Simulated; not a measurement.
## CO on the 1x1 (0001) surface of corundum (cut with top plane Al), one in a 1x1 cell, started at the site 'top Al'

Host crystal: corundum, with a band gap (PBE, scalar-relativistic without spin-orbit coupling).

Calculation: r2SCAN, at the PBE geometry (plane waves to 500 eV, PAW).

Slab: 22 atoms, 6.7 Å thick at the start under the adsorbate (thin: gaps and levels are the slab's own); k 6x6x1, smearing 0.01 eV, dipole-corrected; single point; on the structure that PBE left under its start's symmetry; no spin, no spin-orbit, no U, no dispersion correction. At the end it is bonded to Al. In PBE it is, or lies within 0.03 eV of, the lowest of the starts that converged; the order may differ at this level.

```json
{
 "adsorption energy against CO(g) at the same level": "-0.51 eV",
 "gap_of_the_slab_on_its_k_mesh": "2.49 eV",
 "highest_filled_level_below_the_top_vacuum_level": "4.87 eV",
 "change_of_the_step_from_the_bottom_to_the_top_vacuum_level_against_the_clean_slab": "-2.07 eV",
 "height of the binding atom over the mean of the host atoms within 0.3 Å of the top one": "235.9 pm",
 "nearest_host_atoms_of_the_binding_atom": "Al at 2.18 Å, O at 2.96 Å, O at 2.96 Å",
 "caution": "the clean host was not checked against rearrangement in a larger or rattled cell",
 "cost": "very roughly 60 core-seconds"
}
```

A negative adsorption energy means that the adsorbate is more stable on the surface than in its reference.
